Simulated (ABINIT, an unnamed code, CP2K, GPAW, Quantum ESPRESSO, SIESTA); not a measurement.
**SrAlGeH (P1, 4 atoms in the cell) computed with different codes at matched settings**

Self-consistent single point, at a second geometry (atoms moved at random). First geometry:

```
SrAlGeH
1.0
    4.26579     0.00000     0.00000
   -2.13289     3.69428     0.00000
    0.00000     0.00000     4.96727
Sr Al Ge H
1 1 1 1
Direct
  0.33333   0.66667   0.00460
  0.00000   0.00000   0.45805
  0.66667   0.33333   0.56130
  0.00000   0.00000   0.10525
```

Second geometry:
```xyz
4
Lattice="4.2658 0.0000 0.0000 -2.1329 3.6943 0.0000 0.0000 0.0000 4.9673" Properties=species:S:1:pos:R:3 pbc="T T T"
Sr    -0.0315     2.4253     0.0290
Al     0.0502    -0.0278     2.3356
Ge     2.1079     1.2637     2.7052
H      0.0063     0.0330     0.5392
```

Shared settings, as the unnamed code writes them: kpoints.mp_grid.grid = 5 5 4; scf.occupations.method = fermi_dirac; scf.occupations.width = 0.01 eV. Potentials and cutoffs stand in the table.

```tsv
code	model	ΔF from the first geometry (meV/atom)	pressure (GPa)	largest force (eV/Å)	gap on the mesh (eV)	cutoff
SIESTA	GGA PBEsol, numerical atomic orbitals DZP, PseudoDojo PBEsol standard norm-conserving potentials (rewritten from UPF to PSML)	14.6	1.63	0.914	0.744	grid 400 Ry
Quantum ESPRESSO	PBEsol, PseudoDojo standard norm-conserving (PBESOL) pseudopotentials	15.7	-1.80	0.857	0.563	80 Ry
GPAW	PBEsol, GPAW PAW datasets PBEsol (made by gpaw-setup)	16.3	-1.37	0.876	0.560	800 eV
unnamed code	PBEsol, PAW files made with PBE	15.6	-1.83	0.853	0.569	default
CP2K	PBEsol, GPW, DZVP-MOLOPT-SR-GTH basis, GTH-PBE potentials (GTH_POTENTIALS)	19.1	-0.65	0.969	0.456	grid 500 Ry
ABINIT	PBEsol, PAW (JTH v2.0 PBE PAW, files made for PBE)	15.7	-1.76	0.855	0.574	60 Ry
```

Size of the force on each atom (eV/Å): Sizes of forces hide their directions.

| code | Sr1 | Al2 | Ge3 | H4 |
|---|---|---|---|---|
| SIESTA | 0.308 | 0.914 | 0.816 | 0.240 |
| Quantum ESPRESSO | 0.193 | 0.857 | 0.777 | 0.139 |
| GPAW | 0.196 | 0.876 | 0.797 | 0.139 |
| unnamed code | 0.193 | 0.853 | 0.773 | 0.139 |
| CP2K | 0.189 | 0.969 | 0.809 | 0.229 |
| ABINIT | 0.192 | 0.855 | 0.780 | 0.133 |

Gaps are read on the mesh.

The spread over the programs that give each value: ΔF from the first geometry within 4.5 meV/atom; pressure within 3.46 GPa; largest force within 0.116 eV/Å; gap on the mesh within 0.288 eV.

SIESTA and CP2K use small atom-centred bases, whose incompleteness enters pressures, forces and empty levels differently from a plane-wave cutoff. The unnamed code's pressure is given at a fixed set of plane waves, as the other plane-wave codes print theirs. In the pressure, SIESTA (by 3.41) and CP2K (by 1.13) lie more than 1 GPa from the median of the plane-wave programs. In the gap, SIESTA (by 0.177) lies more than 0.12 eV from the median of the plane-wave programs. In the force vectors, SIESTA (by 0.123) and CP2K (by 0.197) lie more than 0.08 eV/Å from the median of the plane-wave programs.

The starting cell comes from a database of computed structures (which also holds hypothetical and non-ambient phases and stackings), without a prior relaxation at this level. For this run, on top of that: atoms moved at random.

Keys are those of the unnamed code.
